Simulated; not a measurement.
Pressure series in TlGaTe2

Take TlGaTe₂ (space group I4/mcm, No. 140) as the base.

```yaml
crystal:
  lattice:
    - [-4.17495, 4.17495, 3.38358]
    - [4.17495, -4.17495, 3.38358]
    - [4.17495, 4.17495, -3.38358]
  atoms:
    - { symbol: Tl, position: [0.25000, 0.25000, 0.00000] }
    - { symbol: Tl, position: [0.75000, 0.75000, 0.00000] }
    - { symbol: Ga, position: [0.75000, 0.25000, 0.50000] }
    - { symbol: Ga, position: [0.25000, 0.75000, 0.50000] }
    - { symbol: Te, position: [0.67323, 0.17323, 0.84647] }
    - { symbol: Te, position: [0.32677, 0.82677, 0.15353] }
    - { symbol: Te, position: [0.17323, 0.32677, 0.50000] }
    - { symbol: Te, position: [0.82677, 0.67323, 0.50000] }
```

Cell and atoms are relaxed at each pressure.

The values are results of PBEsol (PAW; 420 eV plane waves; without spin-orbit coupling), earlier PAW set, not measurements.

```json
[
 {"pressure (GPa)": "0", "volume per atom (Å³/atom)": "29.488"},
 {"pressure (GPa)": "0.9", "volume per atom (Å³/atom)": "28.626"},
 {"pressure (GPa)": "2.1", "volume per atom (Å³/atom)": "27.683"},
 {"pressure (GPa)": "4.5", "volume per atom (Å³/atom)": "?"},
 {"pressure (GPa)": "9", "volume per atom (Å³/atom)": "24.326"},
 {"pressure (GPa)": "15", "volume per atom (Å³/atom)": "22.615"},
 {"pressure (GPa)": "22.5", "volume per atom (Å³/atom)": "21.165"},
 {"pressure (GPa)": "30", "volume per atom (Å³/atom)": "20.080"}
]
```

Question: Fit the third-order Birch–Murnaghan form P(V) = (3B₀/2)[(V₀/V)^(7/3) − (V₀/V)^(5/3)]·[1 + (3/4)(B₀′ − 4)((V₀/V)^(2/3) − 1)] (squares taken in P) to the rows shown and predict the withheld row.

Answer: Least squares on the printed values gives V₀ = 29.499 Å³/atom, B₀ = 27.7 GPa, B₀′ = 5.4; this predicts 26.210 Å³/atom, and the run gives 26.219 Å³/atom, 0.009 higher.

A case with no gap was solved on a k-mesh chosen for an insulator, which is coarse for it. Load acts through the strain it causes; cell and atoms are relaxed under it. Stability against distortions was not tested. Competing high-pressure phases were not computed. The final runs are not spin-polarised.
